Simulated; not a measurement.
**MgSe under a change: biaxial strain +1.48 %, plane normal [001], relaxed out of plane**

Take MgSe in the rock salt structure (space group Fm-3m, No. 225; a = 5.472 Å) as the base. Axes: x, y, z lie along the cube axes.

Now apply this change: tensile biaxial strain of 1.48 % in the plane normal to [001], as in epitaxy on a mismatched substrate; the out-of-plane cell vector and the atoms relax.

Calculations: DFT with r2SCAN, PAW potentials and a 500 eV plane-wave cutoff, no spin-orbit coupling. Settings: 10×10×10 k-points, 0.05 eV Fermi–Dirac smearing.

| quantity | base | changed | shift |
|---|---|---|---|
| volume per atom | 20.48 Å³ | 20.91 Å³ | +0.43 Å³ |
| energy relative to the base (free energy F) | 0 meV/atom | +3.7 meV/atom | +3.7 meV/atom |
| pressure (mean of the normal stresses, compression positive) | 0.00 GPa | -1.25 GPa | -1.25 GPa |
| band gap | 2.48 eV | 2.34 eV | -0.14 eV |
| gap character | – | indirect, Γ → M | – |
| smallest direct gap | 3.44 eV | 3.25 eV | -0.185 eV |
| electron mass | 0.48 mₑ along k, 0.25 mₑ across (at X) | 0.46 mₑ along k, 0.26 mₑ across (at X) | – |
| valence-band top at Γ (three highest levels, from the VBM) | 0.00, 0.00, 0.00 eV | 0.00, 0.00, -0.12 eV | – |
| out-of-plane strain | – | -0.86 % | – |
| ratio −ε⊥/ε∥ | – | 0.58 | – |
| mean in-plane stress (compression positive) | – | -1.9 GPa | – |

Cost of the whole job for the changed cell (relaxation, final SCF and bands): roughly 26 core-seconds.

Masses are band curvatures over ±0.01 Å⁻¹ around the edge. Along k means along the line from Γ to the band edge. Whether these cells are dynamically stable was not tested. Labels are those of the standard path for the cell's own space group.
